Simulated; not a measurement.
# Mg2Ge: energy against strain

Mg2Ge (antifluorite, Fm-3m, 22.064 Å³/atom at rest) under an equal strain ε in the (001) plane with the normal axis free, as in a coherent film. PBE in a plane-wave DFT program (PAW, default set), 420 eV, 9×9×9 Γ-centred mesh, Fermi-Dirac smearing 0.05 eV; ions are relaxed within the symmetry of each cell.

Here s stands for strain and y for E less E0.

```csv
strain (%),E less E0 (meV/atom)
-1.50,3.86
-1.00,1.70
-0.50,0.42
0.00,0.00
0.50,0.41
1.00,1.62
1.50,3.60
3.00,?
```

Q: Fit y against s with a parabola, and predict the withheld value at s = 3.00.

A: Least squares gives y = 0.001 - 0.0679·s + 1.6576·s². Residuals (row less fit): 0.028, -0.026, -0.029, -0.001, 0.029, 0.029, -0.029; standard error 0.035 (degrees of freedom: 4). Twice the quadratic coefficient over the volume, 2 × 1.6576 meV × 10⁴ × 0.1602 / 22.064 Å³, is twice the biaxial elastic modulus of this plane = 241 ± 2 GPa. At the withheld row, y = 0.001 - 0.0679 × 3.0 + 1.6576 × 3.0² = 14.716 meV/atom. The calculation gives 13.95 meV/atom, 0.766 meV/atom below the prediction (5.5 % of the range of y in the table). The row lies outside the fitted rows, so this is an extrapolation. From the scatter of the fitted rows alone, a prediction at this place has a standard error of 0.133 meV/atom, so the miss is 5.8 times that.

One order more, fitted to all 13 runs of the series, follows each within 0.01, so the miss is the next term of a smooth law. This level leaves no gap over 0.05 eV at strain 3.00, where the mesh may be coarse. Rows are the converged runs of the series near zero and its far end; series whose fitted rows scatter by over a few per cent of the range, as at a crossing or softening among them, aren't shown in this form. Most that stay on the fit to the last digits aren't either.
